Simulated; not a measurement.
A structure of MoSe2 on MoSe2 (MoSe2 trigonal-prismatic (1H); facing atoms over hollows or bridges) off equilibrium:

```xyz
6
Lattice="3.2823 0.0000 0.0000 -1.6411 2.8425 0.0000 0.0000 0.0000 27.9800" Properties=species:S:1:pos:R:3 pbc="T T T"
Se     1.6411     0.9475     9.0000
Mo     0.0000     1.8950    10.6700
Se     1.6411     0.9475    12.3400
Se    -0.5471     0.9475    15.6400
Mo     1.0941     1.8950    17.3100
Se    -0.5471     0.9475    18.9800
```

The numbers are results of PBE+D3(BJ) (plane waves to 420 eV, PAW), not measurements. Scalar-relativistic, without spin–orbit coupling; the runs are not spin-polarised. Its k-point mesh 12×12×1, Fermi–Dirac width 0.01 eV. A dipole correction is on.

### Question
What forces act on the atoms (eV/Å, in the order given)?

### Answer
```csv
atom,Fx,Fy,Fz
Se1,0.001,0.003,-0.072
Mo2,-0.018,0.000,0.018
Se3,-0.077,-0.003,0.041
Se4,0.077,-0.003,-0.041
Mo5,0.018,0.000,-0.018
Se6,-0.001,0.003,0.072
```
